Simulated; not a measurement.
A calculation on 1T (CdI2-type) PtTe2 returned lattice constant a 4.041 Å, lattice parameter c 5.170 Å, equilibrium volume per atom 24.36 Å³/atom.

For reference: lattice constant a 4.026 Å (measured, temperature not stated, not corrected to a static lattice; as tabulated in Pelayo et al. (2023), arXiv:2312.15371); lattice parameter c 5.221 Å (measured, temperature not stated, no zero-point or thermal correction; as tabulated in Pelayo et al. (2023), arXiv:2312.15371).

**Question.** Which level of theory produced these numbers?
A) PBE
B) HSE06
C) HSE06-D3(BJ)
D) PBEsol+SOC

**Answer.** D, PBEsol+SOC

The others give: PBE 4.089 Å, 5.381 Å, 25.98 Å³/atom; HSE06-D3(BJ) 4.002 Å, 4.984 Å, 23.04 Å³/atom; HSE06 4.038 Å, 5.366 Å, 25.26 Å³/atom.

Unless a cell is named, each level is at its own relaxed cell (HSE06 25.26, HSE06-D3(BJ) 23.04, PBE 25.97, PBEsol+SOC 24.37 Å³/atom).

Caveats: exact exchange on metals is sensitive to the k mesh and can open a false gap (HSE06-D3(BJ), HSE06); for a layered or molecular solid the relaxed cell lies over 5 % above the published volume, where the minimum can be shallow (PBE); the cell comes from a level without a dispersion term, which matters for the spacing of layers, chains or molecules (PBE, HSE06, PBEsol+SOC). The program's density-functional and Hartree–Fock values are scalar-relativistic unless marked +SOC, with PAW data made under PBE.
